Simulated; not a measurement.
A computed series for PbF2: response to strain

The parent structure is PbF$_{2}$ in the fluorite structure (space group Fm-3m, No. 225; a = 6.001 Å). Axes: x, y, z lie along the cube axes.

Strains are applied to the cell and any free atomic positions relax; under biaxial strain the out-of-plane vector relaxes too; under stress the whole cell relaxes.

Method: PBE, PAW, 420 eV (scalar-relativistic without spin-orbit coupling).

Notes on the quantities. pressure: mean of the normal stresses, compression positive; energy relative to the base: free energy F.

| case | pressure | band gap | energy relative to the base |
|---|---|---|---|
| base | 0.00 GPa | 4.42 eV | 0 meV/atom |
| biaxial strain +1.80 %, plane normal [110], relaxed out of plane | -1.04 GPa | 4.36 eV | +3.2 meV/atom |
| biaxial strain +2.65 %, plane normal [111], relaxed out of plane | -1.41 GPa | 4.40 eV | +6.4 meV/atom |
| isotropic strain +0.80 % | -1.50 GPa | 4.41 eV | +2.1 meV/atom |
| isotropic strain +1.57 % | -2.78 GPa | 4.39 eV | +7.8 meV/atom |
| uniaxial stress, 0.5 GPa compression along x | – | 4.39 eV | +0.2 meV/atom |

A biaxial case was relaxed in a doubled cell and then solved in the primitive one. Spin-orbit coupling, missing from the scalar runs, can matter with Pb. Stability under load was not tested beyond the relaxation.
